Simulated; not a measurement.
## Mg2Si, response to strain

The reference is Mg2Si (space group Fm-3m, No. 225; a = 6.365 Å). Axes: x, y, z lie along the cube axes.

Strains are applied to the cell and any free atomic positions relax; under biaxial strain the out-of-plane vector relaxes too; under stress the whole cell relaxes.

Computed with PBE (PAW; 420 eV plane waves; no spin-orbit coupling).

Notes on the quantities. energy relative to the base: free energy F; pressure: mean of the normal stresses, compression positive.

```tsv
variant	energy relative to the base	pressure	smallest direct gap	shortest interatomic distance
base	0 meV/atom	0.0 GPa	1.84 eV	2.756 Å
biaxial strain +4.14 %, plane normal [111], relaxed out of plane	+26 meV/atom	-2.9 GPa	–	2.728 Å
isotropic strain −3.79 %	+53 meV/atom	7.89 GPa	2.15 eV	2.652 Å
isotropic strain −0.34 %	+0.4 meV/atom	0.56 GPa	1.90 eV	2.747 Å
tensor shear ε_xy = −0.46 %	+0.2 meV/atom	0.00 GPa	?	?
uniaxial stress, 5 GPa tension along x	+17 meV/atom	–	1.49 eV	2.789 Å
```

Question: Complete the table.

Answer: 
- tensor shear ε_xy = −0.46 %, smallest direct gap: 1.81 eV
- tensor shear ε_xy = −0.46 %, shortest interatomic distance: 2.749 Å

The mesh was chosen for an insulator and is coarse for the gapless case. Stability under load was not tested beyond the relaxation. All final runs are without spin polarisation.
